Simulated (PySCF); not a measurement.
PySCF 2.14.0, B3LYP/def2-svp: C#CC(=C)[Si@H](F)[SiH3], 14 atoms. The geometry is a generated start, not checked to be a minimum at this level.

```yaml
task: energy and gradient
method: b3lyp
basis: def2-svp
mol.max_memory: 7000 MB
mf.init_guess: minao (default)
mf.DIIS: CDIIS (default)
mf.diis_space: 8 (default)
mf.conv_tol: 1e-09 (default)
mf.grids.level: 3 (default)
basis functions (reference run): 141
grid points (reference run): 177752
```

```xyz
14

C      2.1844     1.1689     1.3194
C      1.5310     0.7704     0.3939
C      0.7590     0.3090    -0.7115
C      0.8554     0.9244    -1.9009
Si    -0.3201    -1.1584    -0.3728
F     -0.9608    -1.6235    -1.7734
Si    -1.9872    -0.5956     1.1264
H      2.7681     1.5266     2.1359
H      1.5114     1.7787    -2.0467
H      0.2899     0.5931    -2.7687
H      0.4965    -2.2881     0.1534
H     -1.4140    -0.1797     2.4377
H     -2.8882    -1.7536     1.3871
H     -2.8255     0.5276     0.6202
```

The reference run uses exact four-centre integrals. Single runs; times are not shown.

Settings tried, all else as in the reference:
- density fitting of J alone, exact K
- density fitting
- density fitting, auxbasis = autoaux
- density fitting, auxbasis = def2-universal-jfit

Which settings reproduce the reference to 1.0 meV/atom in energy, 10 meV/Å in forces (largest component)?

Within it: density fitting, auxbasis = autoaux; density fitting; density fitting of J alone, exact K. Outside: density fitting, auxbasis = def2-universal-jfit.

```tsv
setting	energy against the reference	difference in forces (largest component)
density fitting, auxbasis = autoaux	−0.057 meV/atom	1.2 meV/Å
density fitting	−0.17 meV/atom	1.3 meV/Å
density fitting of J alone, exact K	−0.29 meV/atom	1.5 meV/Å
density fitting, auxbasis = def2-universal-jfit	+1300 meV/atom	630 meV/Å
```

Total energies are compared; such shifts often cancel in part in energy differences. def2-universal-jfit is made for Coulomb alone and misses functions that exchange needs. Also tried and not ranked: density fitting, auxbasis = def2-universal-jkfit (same energy as a listed run); COSX exchange (sgx_fit, pjs) with fitted J, mf.with_df.grids_level_i = 1, mf.with_df.grids_level_f = 1 (gradient came out as NaN); COSX exchange (sgx_fit, pjs) with fitted J, mf.with_df.grids_level_i = 1, mf.with_df.grids_level_f = 2 (default) (gradient came out as NaN); COSX exchange (sgx_fit, pjs) with fitted J, mf.with_df.grids_level_i = 1, mf.with_df.grids_level_f = 3 (gradient came out as NaN); COSX exchange (sgx_fit, pjs) with fitted J, mf.with_df.grids_level_i = 1, mf.with_df.grids_level_f = 4 (gradient came out as NaN). The tolerance is a choice made for this comparison.
